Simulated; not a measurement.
# What 1 layer does to ZnAu

Take ZnAu in the CsCl type structure (space group Pm-3m, No. 221; a = 3.187 Å) as the base. Axes: x, y, z lie along the cube axes.

Now apply this change: a free-standing slab of 1 layer (2 atoms, 2 a layer) is cut normal to [110], with 15 Å of vacuum and the in-plane cell held at bulk; forces were under the threshold from the start, so the atoms kept their bulk positions.

Computed with an electronic-structure code, PBE, PAW, cutoff 420 eV, no spin-orbit coupling. Settings: 15×10×1 k-points, 0.05 eV Fermi–Dirac smearing, for the changed cell.

The layer's space group (with vacuum) comes out as Pmmm (No. 47) and the shortest interatomic distance stays 2.760 Å. The band gap is still zero.

Final structure:

```
ZnAu
1.0
    3.18677     0.00000     0.00000
    0.00000     4.50678     0.00000
    0.00000     0.00000    15.00000
Zn Au
1 1
Direct
  0.50000   0.75000   0.50000
  0.00000   0.25000   0.50000
```

No phonon test of stability was made.
